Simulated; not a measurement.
The decay constant κ of evanescent states in the gap governs leakage through a thin film.

Consider the following.

```xyz
6
Lattice="3.2853 0.0000 0.0000 0.0000 12.8231 0.0000 1.6427 0.0000 2.8452" Properties=species:S:1:pos:R:3 pbc="T T T"
Mo     0.0000     9.6173     0.0000
Mo     0.0000     3.2058     0.0000
Se     1.6427     7.9475     0.9484
Se     3.2853     4.8755     1.8968
Se     3.2853     1.5360     1.8968
Se     1.6427    11.2871     0.9484
```

Space group of this cell: P6_3/mmc. The cell was relaxed by PBE-D3(BJ); by PBEsol its mean pressure is -1.0 GPa.

Transport runs along the normal of the first two printed cell vectors, the (100) plane of the conventional cell.

The gap is the functional's own. No spin-orbit coupling. Mid-gap values are interpolated on the energy grid.

### Question
State the band gap and the smallest decay constant κ at mid-gap according to the program with PBEsol.

### Answer
Gap 0.78 eV on a 10×4×10 mesh; κ = 0.198 1/Å, at (0.300, 0.000) of the in-plane reciprocal vectors. At the zone centre, at the nearest computed energy, the slowest state has κ = 0.25 1/Å.
